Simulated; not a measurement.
CdSe, thickness series

Take CdSe in the zinc blende structure (space group F-43m, No. 216; a = 6.196 Å) as the base. Axes: x, y, z lie along the cube axes.

Free-standing slabs (2 atom(s) a layer) normal to [110] with 15 Å of vacuum; in-plane cell held at bulk.

Computed with PBE (PAW; 420 eV plane waves; spin-orbit coupling left out).

Notes on the quantities. excess energy per area of both faces: slab less bulk energy over the cell's area: twice a surface energy.

| variant | excess energy per area of both faces | thickness between the outermost nuclei | gap character | band gap |
|---|---|---|---|---|
| base | – | – | – | 0.49 eV |
| 1 layer | – | – | indirect, U → Γ | 1.63 eV |
| 2 layers | 0.43 J/m² | 2.61 Å | direct at Γ | 1.88 eV |
| 3 layers | 0.59 J/m² | 4.69 Å | direct at Γ | 1.46 eV |
| 4 layers | 0.52 J/m² | 6.97 Å | direct at Γ | 1.35 eV |
| 5 layers | 0.54 J/m² | 9.10 Å | direct at Γ | 1.21 eV |
| 6 layers | 0.53 J/m² | 11.33 Å | direct at Γ | 1.12 eV |
| 7 layers | 0.54 J/m² | 13.50 Å | direct at Γ | 1.04 eV |

The excess energy carries the mismatch between the slab's and the bulk's meshes. No phonon test of stability was made. Labels are those of the standard path for the cell's own space group.
